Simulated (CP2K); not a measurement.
Input and output of a self-consistent single point for a (001) slab of KCl (cut from a parent of space group no. 225; 4 atoms in the cell) (CP2K).

Method of the run: PBE, GPW, DZVP-MOLOPT-SR-GTH basis, GTH-PBE potentials (GTH_POTENTIALS) (CP2K 2026.2).

```yaml
crystal:
  lattice:
    - [4.43436, 0.00000, 0.00000]
    - [-4.43436, 4.43436, 0.00000]
    - [0.00000, 0.00000, 17.13550]
  atoms:
    - { symbol: Cl, position: [0.00000, 0.50000, 0.59149] }
    - { symbol: Cl, position: [0.00000, 0.00000, 0.40851] }
    - { symbol: K, position: [0.00000, 0.00000, 0.59149] }
    - { symbol: K, position: [0.00000, 0.50000, 0.40851] }
```

Reference input (self-consistent single point, DFT PBE, GPW, DZVP-MOLOPT-SR-GTH basis, GTH-PBE potentials (GTH_POTENTIALS)): CUTOFF = 500 Ry; REL_CUTOFF = 40 Ry; SMEAR/METHOD = FERMI_DIRAC; ELECTRONIC_TEMPERATURE = 232.09 K; KPOINTS/SCHEME = MONKHORST-PACK 4 4 1; GAMMA_CENTERED = T; XC_FUNCTIONAL = PBE; Cl/BASIS_SET = DZVP-MOLOPT-SR-GTH-q7; Cl/POTENTIAL = GTH-PBE-q7; K/BASIS_SET = DZVP-MOLOPT-SR-GTH-q9; K/POTENTIAL = GTH-PBE-q9; METHOD = GPW. This run's input differs from it in these lines:

```diff
@@ -7,3 +7,2 @@
   METHOD Quickstep
-  STRESS_TENSOR ANALYTICAL
   &DFT
@@ -20,2 +19,6 @@
     &END MGRID
+    &POISSON
+      PERIODIC XY
+      POISSON_SOLVER ANALYTIC
+    &END POISSON
     &SCF
@@ -65,3 +68,3 @@
       ALPHA_BETA_GAMMA 90.00000000 90.00000000 135.00000000
-      PERIODIC XYZ
+      PERIODIC XY
     &END CELL
@@ -86,4 +89,2 @@
     &END FORCES
-    &STRESS_TENSOR ON
-    &END STRESS_TENSOR
   &END PRINT
```

Output (repeated stretches shortened):

```
 SCF WAVEFUNCTION OPTIMIZATION

  Step     Update method      Time    Convergence         Total energy    Change
     1 NoMix/Diag. 0.20E+00      -     2.01713950       -86.6166826277 -8.66E+01
     2 Broy./Diag. 0.20E+00      -     0.03938283       -85.5024620913  1.11E+00
     3 Broy./Diag. 0.20E+00      -     0.08109461       -86.1878882140 -6.85E-01
     4 Broy./Diag. 0.20E+00      -     0.00608013       -86.6587799764 -4.71E-01
     5 Broy./Diag. 0.20E+00      -     0.00902018       -86.6274661383  3.13E-02
     6 Broy./Diag. 0.20E+00      -     0.00106005       -86.6858842247 -5.84E-02
   [... 9 lines left out ...]
    16 Broy./Diag. 0.20E+00      -     0.00005413       -86.7349832525 -1.67E-04
    17 Broy./Diag. 0.20E+00      -     0.00000259       -86.7349791338  4.12E-06
    18 Broy./Diag. 0.20E+00      -     0.00000495       -86.7349194256  5.97E-05
    19 Broy./Diag. 0.20E+00      -     0.00000016       -86.7348955604  2.39E-05
  *** SCF run converged in    19 steps ***

  Overlap energy of the core charge distribution:               0.00000000000000
  Self energy of the core charge distribution:               -181.67592626315252
  Core Hamiltonian energy:                                     42.63573609359568
  Hartree energy:                                              66.94280952576888
  Exchange-correlation energy:                                -14.63751491660023
  Electronic entropic energy:                                  -0.00000000000000
  Fermi energy:                                                -0.13335878910544

  Total energy:                                               -86.73489556038820
  Total energy (extrapolated to T->0):                        -86.73489556038820

                     Mulliken Population Analysis

   [... lines left out ...]
 FORCES|      2 -4.72194182E-12  2.18064903E-12 -1.44856864E-03   1.44856864E-03
 FORCES|      3  8.66867858E-12 -1.04139580E-11 -2.45791794E-04   2.45791794E-04
 FORCES|      4 -8.64427223E-12  1.06906499E-11  2.45791793E-04   2.45791793E-04
 FORCES| Sum     1.89933564E-14  2.95158723E-13 -1.19995767E-12
 FORCES| Total atomic force                                       1.23587128E-12
```

The run converged in 19 iterations. Against the reference run the free energy hardly moves (within 1 meV/atom), the largest force moves little (0.076 to 0.074 eV/Å) and the gap on the mesh goes from 4.913 to 4.957 eV. This slab is symmetric and has no net dipole, so both treatments of the electrostatics should give the same gap in a tall enough cell: the shift is numerical, not a property of the surface.

The starting cell has typed, rounded lattice constants, without a prior relaxation at this level. The slab is cut from that crystal, and its faces are unrelaxed. Its lattice was rescaled by up to half a per cent. Spin polarisation is off, as suits a closed-shell ionic slab; a gap of a slab can lie between surface states. Values carry the incompleteness of an atom-centred basis.

Cost on one core of a shared machine: roughly 40 s.
